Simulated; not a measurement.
Electronic density of states of amorphous C64, density 2.14 g/cm³, on a 2×2×2 Γ-centred mesh with a Gaussian width of 0.1 eV; energies count from the Fermi level. Cell and mesh are small, so fine structure isn't converged. The numbers are results of PBE, scalar-relativistic without spin-orbit coupling (plane waves to 420 eV, PAW), not measurements. Sampling: a 2×2×2 Γ-centred mesh; Fermi-Dirac width 0.05 eV; no spin polarisation. The levels at the Fermi energy are partly filled. A closed spacing in one fast-quenched cell at PBE doesn't show the material to be a metal.

The cell was made by melting and quenching with the CHGNet potential and then relaxed with DFT. The hot cell started wider than the set density and was brought back towards it in steps. It is the lowest in DFT energy of 2 quenches. It is a model cell: composition and starting density were chosen by hand, and all elements were melted together. No dispersion term was used. A short ab initio anneal came between quench and relaxation. Its density started from a set value of 2.14 and ended at 2.14 g/cm³. The quench (nominally 410 K/ps over its main leg) was far faster than any real one, so the model tends to hold more defects than a real film. One small periodic cell is one sample of the glass; other quenches scatter about these values. The volume was held where the preparation left it and the shape relaxed, at a PBE pressure of -3.1 GPa (tension). Stress components on the final sampling reach 3.5 GPa. On a 2×2×2 Γ-centred mesh force components of up to 0.42 eV/Å stay, since the relaxation ran on one k-point at (1/4, 1/4, 1/4).

| E - EF (eV) | states/(eV atom) |
|---|---|
| -12.00 | 0.19 |
| -11.90 | 0.18 |
| -11.80 | 0.17 |
| -11.70 | 0.13 |
| -11.60 | 0.17 |
| -11.50 | 0.20 |
| -11.40 | 0.17 |
| -11.30 | 0.12 |
| -11.20 | 0.15 |
| -11.10 | 0.15 |
| -11.00 | 0.21 |
| -10.90 | 0.23 |
| -10.80 | 0.16 |
| -10.70 | 0.17 |
| -10.60 | 0.20 |
| -10.50 | 0.14 |
| -10.40 | 0.15 |
| -10.30 | 0.19 |
| -10.20 | 0.20 |
| -10.10 | 0.19 |
| -10.00 | 0.20 |
| -9.90 | 0.20 |
| -9.80 | 0.22 |
| -9.70 | 0.20 |
| -9.60 | 0.14 |
| -9.50 | 0.17 |
| -9.40 | 0.20 |
| -9.30 | 0.19 |
| -9.20 | 0.18 |
| -9.10 | 0.22 |
| -9.00 | 0.21 |
| -8.90 | 0.23 |
| -8.80 | 0.22 |
| -8.70 | 0.22 |
| -8.60 | 0.27 |
| -8.50 | 0.27 |
| -8.40 | 0.24 |
| -8.30 | 0.20 |
| -8.20 | 0.23 |
| -8.10 | 0.28 |
| -8.00 | 0.30 |
| -7.90 | 0.31 |
| -7.80 | 0.35 |
| -7.70 | 0.29 |
| -7.60 | 0.28 |
| -7.50 | 0.29 |
| -7.40 | 0.29 |
| -7.30 | 0.29 |
| -7.20 | 0.30 |
| -7.10 | 0.31 |
| -7.00 | 0.32 |
| -6.90 | 0.33 |
| -6.80 | 0.33 |
| -6.70 | 0.34 |
| -6.60 | 0.37 |
| -6.50 | 0.33 |
| -6.40 | 0.31 |
| -6.30 | 0.35 |
| -6.20 | 0.36 |
| -6.10 | 0.37 |
| -6.00 | 0.36 |
| -5.90 | 0.34 |
| -5.80 | 0.34 |
| -5.70 | 0.34 |
| -5.60 | 0.37 |
| -5.50 | 0.32 |
| -5.40 | 0.33 |
| -5.30 | 0.39 |
| -5.20 | 0.37 |
| -5.10 | 0.33 |
| -5.00 | 0.32 |
| -4.90 | 0.30 |
| -4.80 | 0.32 |
| -4.70 | 0.36 |
| -4.60 | 0.38 |
| -4.50 | 0.35 |
| -4.40 | 0.33 |
| -4.30 | 0.35 |
| -4.20 | 0.30 |
| -4.10 | 0.23 |
| -4.00 | 0.27 |
| -3.90 | 0.29 |
| -3.80 | 0.25 |
| -3.70 | 0.21 |
| -3.60 | 0.18 |
| -3.50 | 0.18 |
| -3.40 | 0.20 |
| -3.30 | 0.21 |
| -3.20 | 0.20 |
| -3.10 | 0.20 |
| -3.00 | 0.22 |
| -2.90 | 0.26 |
| -2.80 | 0.21 |
| -2.70 | 0.20 |
| -2.60 | 0.21 |
| -2.50 | 0.23 |
| -2.40 | 0.24 |
| -2.30 | 0.20 |
| -2.20 | 0.16 |
| -2.10 | 0.20 |
| -2.00 | 0.21 |
| -1.90 | 0.18 |
| -1.80 | 0.16 |
| -1.70 | 0.16 |
| -1.60 | 0.18 |
| -1.50 | 0.16 |
| -1.40 | 0.13 |
| -1.30 | 0.12 |
| -1.20 | 0.16 |
| -1.10 | 0.18 |
| -1.00 | 0.14 |
| -0.90 | 0.10 |
| -0.80 | 0.10 |
| -0.70 | 0.09 |
| -0.60 | 0.14 |
| -0.50 | 0.18 |
| -0.40 | 0.15 |
| -0.30 | 0.13 |
| -0.20 | 0.20 |
| -0.10 | 0.25 |
| 0.00 | 0.25 |
| 0.10 | 0.20 |
| 0.20 | 0.15 |
| 0.30 | 0.19 |
| 0.40 | 0.19 |
| 0.50 | 0.16 |
| 0.60 | 0.16 |
| 0.70 | 0.14 |
| 0.80 | 0.14 |
| 0.90 | 0.14 |
| 1.00 | 0.11 |
| 1.10 | 0.11 |
| 1.20 | 0.09 |
| 1.30 | 0.12 |
| 1.40 | 0.16 |
| 1.50 | 0.15 |
| 1.60 | 0.11 |
| 1.70 | 0.09 |
| 1.80 | 0.09 |
| 1.90 | 0.11 |
| 2.00 | 0.08 |
| 2.10 | 0.10 |
| 2.20 | 0.15 |
| 2.30 | 0.13 |
| 2.40 | 0.12 |
| 2.50 | 0.13 |
| 2.60 | 0.18 |
| 2.70 | 0.20 |
| 2.80 | 0.18 |
| 2.90 | 0.16 |
| 3.00 | 0.11 |
| 3.10 | 0.12 |
| 3.20 | 0.16 |
| 3.30 | 0.19 |
| 3.40 | 0.22 |
| 3.50 | 0.20 |
| 3.60 | 0.18 |
| 3.70 | 0.13 |
| 3.80 | 0.12 |
| 3.90 | 0.16 |
| 4.00 | 0.19 |
| 4.10 | 0.14 |
| 4.20 | 0.13 |
| 4.30 | 0.17 |
| 4.40 | 0.17 |
| 4.50 | 0.13 |
